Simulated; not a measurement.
Given:

```
CELL_PARAMETERS angstrom
      1.67799     0.96879     8.70467
     -1.67799     0.96879     8.70467
      0.00000    -1.93758     8.70467
ATOMIC_POSITIONS crystal
  In 0.99718 0.99718 0.99718
  Ga 0.21294 0.21294 0.21294
  Zn 0.78119 0.78119 0.78119
  O  0.13634 0.13634 0.13634
  O  0.87870 0.87870 0.87870
  O  0.28872 0.28872 0.28872
  O  0.70493 0.70493 0.70493
```

No spin polarisation.

Electron doping at 2.0×10^21 cm⁻³ (0.170 per cell), with a uniform compensating background at fixed cell and a 300 K Fermi–Dirac width.

Method: DFT with PBE, PAW potentials and a 420 eV plane-wave cutoff, spin-orbit coupling left out, earlier PAW set. Γ-centred 16×16×16 mesh, Fermi–Dirac width 0.0259 eV.

Task: Predict the gap character, Fermi level from band edge and gap between the host's bands.

Result: The gap character is direct at Γ, the Fermi level relative to the doped band's edge (positive inside the band; to 0.05 eV) is +1.65 eV and the gap between the host's bands comes out as 1.08 eV.

Charged cell with a jellium background: band edges are those of the host's band count, energies are not comparable with the neutral cell, and many-body gap narrowing is missing. Stability against distortions was not tested. The cell was made from ZnInGaO4 (space group R3m, No. 160) by this change: electrons 2.0×10^21 cm⁻³.
